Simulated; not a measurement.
Consider this model of zinc-blende BP, P vacancy. The frame is taken from a snapshot of dynamics held at 200 K (mean kinetic temperature of the stretch 207 K), run with the CHGNet potential and a short-range wall. The name is that of the starting crystal, which the dynamics can distort; the cell is held at a set size, which can lie a per cent or two off the relaxed lattice, and any defect was built in by hand and is neutral. The stretch lasted under a few ps.

```
CELL_PARAMETERS angstrom
      9.16727     0.00000     0.00000
      0.00000     9.16727     0.00000
      0.00000     0.00000     9.16727
ATOMIC_POSITIONS crystal
  B  0.00505 0.00142 0.99473
  P  0.13389 0.12357 0.37856
  B  0.01556 0.25347 0.24449
  P  0.12179 0.37157 0.11664
  B  0.26520 0.01954 0.25400
  P  0.37278 0.13789 0.12873
  B  0.25327 0.25670 0.99361
  P  0.38063 0.38173 0.38789
  B  0.00868 0.99875 0.51349
  P  0.12946 0.11933 0.89098
  B  0.00373 0.23711 0.75563
  P  0.12039 0.36349 0.61921
  B  0.24356 0.98899 0.75377
  P  0.38186 0.12141 0.63633
  B  0.25754 0.25372 0.50427
  P  0.38697 0.37406 0.86267
  B  0.00637 0.50476 0.99863
  P  0.11670 0.62558 0.38081
  B  0.98670 0.75732 0.24854
  B  0.24459 0.49602 0.24228
  P  0.36164 0.62493 0.12016
  B  0.25289 0.73952 0.99660
  P  0.36322 0.87174 0.36703
  B  0.99946 0.49199 0.50592
  P  0.12553 0.62048 0.87330
  B  0.99767 0.75422 0.74974
  P  0.12677 0.87013 0.62905
  B  0.25483 0.48971 0.74590
  P  0.37374 0.61782 0.62293
  B  0.24918 0.75348 0.49066
  P  0.37028 0.86378 0.89572
  B  0.49739 0.00289 0.00736
  P  0.61170 0.12467 0.37359
  B  0.50025 0.26047 0.24461
  P  0.63451 0.38440 0.11459
  B  0.73952 0.99131 0.25811
  P  0.87276 0.11519 0.12239
  B  0.75989 0.26201 0.00312
  P  0.87622 0.37158 0.35677
  B  0.49660 0.00955 0.49878
  P  0.63441 0.13072 0.88620
  B  0.50779 0.24738 0.73661
  P  0.63778 0.37325 0.61929
  B  0.74980 0.01050 0.74750
  P  0.88363 0.13216 0.62716
  B  0.75846 0.25800 0.48787
  P  0.88466 0.37567 0.87047
  B  0.49773 0.48938 0.99783
  P  0.62482 0.62869 0.37118
  B  0.48191 0.74741 0.24565
  P  0.61556 0.87220 0.13130
  B  0.75289 0.50599 0.24278
  P  0.87403 0.63982 0.12190
  B  0.74007 0.75602 0.00026
  P  0.87032 0.87654 0.38163
  B  0.50675 0.49857 0.51009
  P  0.61700 0.63488 0.87282
  B  0.48750 0.74705 0.75004
  P  0.61719 0.87201 0.62596
  B  0.75013 0.50383 0.76846
  P  0.86694 0.61332 0.62145
  B  0.75313 0.74845 0.50633
  P  0.87975 0.88099 0.86878
```

Method: PBE, scalar-relativistic without spin-orbit coupling (plane waves to 420 eV, PAW). Sampling: a 2×2×2 Γ-centred mesh; Fermi-Dirac width 0.01 eV; collinear spin, started from moments on atoms next to the defect (it ended at a net 0.5 μB; no other start was tried, so the spin state can be metastable).

**Question.** What static pressure (without the ions' kinetic part) does the frame have on this sampling and cutoff?

**Answer.** -3.10 GPa

**Question.** Give the DFT forces beside those of the CHGNet potential, and the mean absolute difference of the components.

**Answer.** 
```csv
atom,Fx,Fy,Fz,Fx CHGNet,Fy CHGNet,Fz CHGNet
B1,-2.08,-0.47,0.95,-0.97,-0.29,0.41
P2,-0.52,0.34,-0.36,0.09,0.17,-0.33
B3,-1.98,-1.90,0.56,-0.88,-0.78,0.30
P4,1.42,1.16,0.12,0.61,0.49,0.03
B5,-0.75,-0.62,1.09,-0.58,-0.23,0.44
P6,0.56,-0.50,-1.40,0.38,-0.24,-0.43
B7,0.35,-0.36,0.16,0.26,0.06,0.11
P8,-0.55,-0.37,-2.27,-0.27,-0.18,-0.63
B9,-0.80,0.46,-1.59,-0.22,0.15,-0.40
P10,0.81,0.10,-2.19,0.17,0.05,-1.05
B11,0.52,1.47,0.09,0.22,0.50,0.12
P12,1.06,0.53,1.63,0.25,0.18,0.46
B13,1.53,0.91,1.34,0.66,0.22,0.43
P14,-1.86,-0.46,-1.25,-0.67,-0.13,-0.47
B15,0.04,-1.06,0.08,0.07,-0.30,0.07
P16,-1.11,-0.76,0.61,-0.40,-0.39,0.25
B17,-1.18,-0.24,0.14,-0.49,-0.07,-0.16
P18,0.27,0.19,-1.98,0.04,0.03,-0.77
B19,0.44,-0.71,1.55,0.02,-0.25,0.68
B20,-0.03,0.41,1.65,-0.14,0.11,0.48
P21,0.93,-1.40,1.01,0.67,-0.71,0.31
B22,-1.23,-0.74,-0.36,-0.93,-0.24,-0.07
P23,1.00,1.32,-0.08,0.59,0.78,0.00
B24,-0.90,0.18,-1.30,-0.21,0.13,-0.31
P25,0.43,0.99,-0.37,0.15,0.30,-0.08
B26,0.06,-1.78,-0.46,0.04,-0.48,-0.10
P27,0.11,-0.17,-0.49,0.02,-0.05,-0.22
B28,-1.09,0.63,-0.33,-0.26,0.17,-0.11
P29,-0.35,1.13,-0.09,-0.13,0.29,0.08
B30,-0.67,-1.15,1.52,-0.46,-0.51,0.76
P31,0.24,2.36,-2.51,0.24,0.94,-1.15
B32,0.25,0.24,0.05,0.26,0.12,0.20
P33,2.05,1.04,-0.56,0.77,0.37,-0.25
B34,0.58,0.20,0.95,0.08,0.16,0.19
P35,-0.99,-0.58,1.62,-0.33,-0.21,0.71
B36,0.25,0.96,-0.34,-0.08,0.27,-0.13
P37,1.06,0.49,1.04,0.43,0.31,0.15
B38,0.09,-1.37,-0.55,0.31,-0.55,-0.24
P39,0.91,0.98,1.10,0.26,0.30,0.18
B40,-0.51,-2.01,0.41,-0.26,-0.81,0.15
P41,-1.08,-0.30,-1.41,-0.40,-0.16,-0.29
B42,1.09,0.24,1.97,0.45,0.18,0.64
P43,-0.47,0.45,1.16,-0.19,0.08,0.24
B44,-0.01,-0.74,0.21,-0.02,-0.30,-0.01
P45,-1.38,-1.17,-0.97,-0.42,-0.50,-0.29
B46,-0.46,-1.39,0.46,-0.18,-0.46,0.11
P47,-0.27,0.26,1.28,-0.15,0.14,0.50
B48,0.24,2.24,-0.55,-0.06,0.67,-0.15
P49,-0.45,-0.32,0.45,-0.11,0.01,0.07
B50,1.49,-0.30,0.28,0.58,-0.03,0.04
P51,0.11,0.35,-0.32,0.13,0.08,-0.16
B52,-0.17,0.36,0.19,0.01,0.11,0.01
P53,0.25,-0.98,-0.81,0.12,-0.28,-0.07
B54,0.69,0.37,-0.46,-0.03,0.15,-0.07
P55,1.07,0.51,-0.16,0.37,-0.12,-0.29
B56,0.40,0.70,-1.17,0.20,0.21,-0.35
P57,0.38,-1.45,0.95,0.35,-0.28,0.33
B58,0.54,0.42,0.07,0.09,0.10,-0.08
P59,0.56,1.01,0.07,0.26,0.42,0.09
B60,-0.13,-0.48,-2.33,0.14,0.01,-0.59
P61,1.11,1.20,1.56,0.28,0.19,0.49
B62,-1.21,-0.15,-0.72,-0.41,0.00,-0.27
P63,-0.66,-0.27,1.08,-0.31,0.10,0.46
```
(forces in eV/Å)
Mean absolute difference 0.514 eV/Å against an r.m.s. DFT component of 0.98 eV/Å.
